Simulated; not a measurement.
# PbTiO3: O vacancy, symmetric start

Base system: a 20-atom supercell of PbTiO₃ (space group P4mm, No. 99; a = 3.859 Å, c = 4.269 Å) at its relaxed geometry.

The change: one O atom is removed, atoms relaxed at fixed cell.

Calculations: PBEsol, PAW, 420 eV (spin-orbit coupling left out), earlier PAW set. k-mesh 5×5×5 (Γ-centred); smearing 0.01 eV (Fermi–Dirac).

```yaml
pressure: -1.8 GPa (base 0.0 GPa)
gap_of_the_supercell: zero (base 1.71 eV)
total_moment_of_the_cell: 0.0 μB
energy_gained_by_relaxation: 0.32 eV
largest_displacement_of_a_host_atom_from_its_site_in_the_perfect_cell: 0.43 Å
mean_distance_from_the_defect_site_to_its_nearest_host_atoms: 2.17 Å (base 1.76 Å)
```

Cost of the whole job for the changed cell (relaxation, final SCF and bands): roughly 12 core-minutes.

The magnetic state is the one reached from the starting moments; the real material's order can differ, and small cells can't hold many antiferromagnetic ones. The cell is small, so the values are those of an ordered compound at a high defect concentration; dilute-limit values will differ. A case with no gap was solved on a k-mesh chosen for an insulator, which is coarse for it. The defect started on the symmetric site and kept its symmetry, so it may sit on a saddle. Spin-orbit coupling, missing from the scalar runs, can matter with Pb. Seeded moments were not kept for O vacancy. No Hubbard U is applied, and correlation can decide whether such a compound is a metal. Spin-polarised in the final run: O vacancy; the other runs are not. The defect cell is spin-polarised and ends with 0.0 μB.
